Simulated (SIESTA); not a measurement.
Input and output of a self-consistent single point for ZrO2 (I4mm, 3 atoms in the cell) (SIESTA).

Method of the run: GGA PBE, numerical atomic orbitals TZP, PseudoDojo PBE standard norm-conserving potentials (rewritten from UPF to PSML) (SIESTA).

The change in words: lattice scaled by 0.98; kgrid.MonkhorstPack: 4 4 4 → 6 6 6. Reference geometry:
```
ZrO2
1.0
    0.00000     2.55773     2.55773
    2.55773     0.00000     2.55773
    2.55773     2.55773     0.00000
Zr O
1 2
Direct
  0.00977   0.00977   0.99023
  0.25000   0.25000   0.25000
  0.75000   0.75000   0.75000
```

Reference input (self-consistent single point, DFT, GGA PBE, numerical atomic orbitals TZP, PseudoDojo PBE standard norm-conserving potentials (rewritten from UPF to PSML)): XC.functional = GGA; XC.authors = PBE; potentials = PseudoDojo PBE standard; PAO.BasisSize = TZP; PAO.EnergyShift = 0.005 Ry; MeshCutoff = 300 Ry; kgrid.MonkhorstPack = 4 4 4; OccupationFunction = FD; ElectronicTemperature = 0.01 eV; MaxSCFIterations = 150; SCF.Mixer.Method = Pulay; SCF.Mixer.Weight = 0.25. This run's input differs from it in these lines:

```diff
@@ -12,5 +12,5 @@
 %block LatticeVectors
-     0.000000000    2.557725000    2.557725000
-     2.557725000    0.000000000    2.557725000
-     2.557725000    2.557725000    0.000000000
+     0.000000000    2.506570000    2.506570000
+     2.506570000    0.000000000    2.506570000
+     2.506570000    2.506570000    0.000000000
 %endblock LatticeVectors
@@ -18,5 +18,5 @@
 %block AtomicCoordinatesAndAtomicSpecies
-    -0.000000000   -0.000000000    0.049998408  1
-     1.278862500    1.278862500    1.278862500  2
-     3.836587500    3.836587500    3.836587500  2
+    -0.000000000   -0.000000000    0.048998430  1
+     1.253285000    1.253285000    1.253285000  2
+     3.759855000    3.759855000    3.759855000  2
 %endblock AtomicCoordinatesAndAtomicSpecies
@@ -29,5 +29,5 @@
 %block kgrid.MonkhorstPack
-    4   0   0  0.0
-    0   4   0  0.0
-    0   0   4  0.0
+    6   0   0  0.0
+    0   6   0  0.0
+    0   0   6  0.0
 %endblock kgrid.MonkhorstPack
```

Output (repeated stretches shortened):

```
        iscf     Eharris(eV)        E_KS(eV)     FreeEng(eV)     dDmax    Ef(eV) dHmax(eV)
   scf:    1    -2253.934521    -2275.740141    -2275.740141  1.608922 -9.392434  9.985871
   scf:    2    -2285.312122    -2281.601764    -2281.601764  0.495957 -6.726239  2.721718
   scf:    3    -2282.233556    -2282.158441    -2282.158441  0.238596 -5.391252  0.404842
   scf:    4    -2282.147082    -2282.163319    -2282.163319  0.043976 -5.388209  0.326892
   scf:    5    -2282.141926    -2282.163257    -2282.163257  0.057316 -5.639180  0.308558
   [... 2 lines left out ...]
   scf:    8    -2282.171271    -2282.171271    -2282.171271  0.000110 -5.506324  0.001597
   scf:    9    -2282.171271    -2282.171271    -2282.171271  0.000125 -5.505634  0.000208
   scf:   10    -2282.171271    -2282.171271    -2282.171271  0.000019 -5.505729  0.000003
   scf:   11    -2282.171271    -2282.171271    -2282.171271  0.000001 -5.505727  0.000004
SCF Convergence by DM+H criterion
max |DM_out - DM_in|         :     0.0000008154
max |H_out - H_in|      (eV) :     0.0000036530
SCF cycle converged after 11 iterations

Using DM_out to compute the final energy and forces

siesta: E_KS(eV) =            -2282.1713

siesta: E_KS - E_eggbox =     -2282.1713

siesta: Atomic forces (eV/Ang):
     1   -0.000114   -0.000114   -0.375106
     2    0.000478    0.000478    0.196170
     3   -0.000375   -0.000375    0.195316
   Tot   -0.000011   -0.000011    0.016381
   Max    0.375106
   Res    0.155398    sqrt( Sum f_i^2 / 3N )
   Max    0.375106    constrained

Stress tensor Voigt[x,y,z,yz,xz,xy] (kbar):     -195.04     -195.04     -193.51       -0.07       -0.07       -0.07
(Free)E + p*V (eV/cell)    -2278.3470
Target enthalpy (eV/cell)    -2282.1713

   [... lines left out ...]
siesta: FreeEng =     -2282.171271
   [... lines left out ...]
siesta:    -0.121735   -0.000046   -0.000045
siesta:    -0.000046   -0.121735   -0.000045
siesta:    -0.000045   -0.000045   -0.120780

siesta: Cell volume =         31.497023 Ang**3

siesta: Pressure (static):
siesta:                Solid            Molecule  Units
siesta:           0.00132239          0.00121490  Ry/Bohr**3
siesta:           0.12141659          0.11154675  eV/Ang**3
siesta:         194.53083139        178.71759573  kBar
```

The run converged in 11 iterations. Against the reference run the free energy rises by 40.8 meV/atom, the pressure goes from 2.52 to 19.45 GPa, the largest force goes from 0.255 to 0.375 eV/Å and the gap on the mesh goes from 3.079 to 3.231 eV.

The starting cell has typed, rounded lattice constants, without a prior relaxation at this level. Its lattice was rescaled by up to half a per cent. The structure is cubic fluorite ZrO2, the high-temperature phase and not the monoclinic ground state. The Zr atom was moved a little off its site on purpose, which lowers the symmetry to I4mm. For this run, on top of that: lattice scaled by 0.98. Values carry the incompleteness of an atom-centred basis. With a pressure of about 19 GPa the cell is away from its equilibrium volume at this level.
